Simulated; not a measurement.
The reference is BaHfO₃ in the cubic perovskite structure (space group Pm-3m, No. 221).

```yaml
crystal:
  lattice:
    - [4.20624, 0.00000, 0.00000]
    - [0.00000, 4.20624, 0.00000]
    - [0.00000, 0.00000, 4.20624]
  atoms:
    - { symbol: Ba, position: [0.00000, 0.00000, 0.00000] }
    - { symbol: Hf, position: [0.50000, 0.50000, 0.50000] }
    - { symbol: O, position: [0.50000, 0.00000, 0.50000] }
    - { symbol: O, position: [0.00000, 0.50000, 0.50000] }
    - { symbol: O, position: [0.50000, 0.50000, 0.00000] }
```

Cartesian axes are those of the cell as printed.

Method: DFT with PBE, PAW potentials and a 420 eV plane-wave cutoff, no SOC.

For the base:

| Quantity | Result |
|---|---|
| Shortest interatomic distance | 2.103 Å |

One thing is altered: compressive biaxial strain of 1.20 % in the plane normal to [001], as in epitaxy on a mismatched substrate; the out-of-plane cell vector and the atoms relax.

**Question.** Predict the new out-of-plane strain.

**Answer.** The out-of-plane strain is +0.64 %.

**Question.** What happens to the shortest interatomic distance?

**Answer.** The shortest interatomic distance decreases by 0.025 Å, from 2.103 Å to 2.078 Å.

Stability against distortions was not tested.
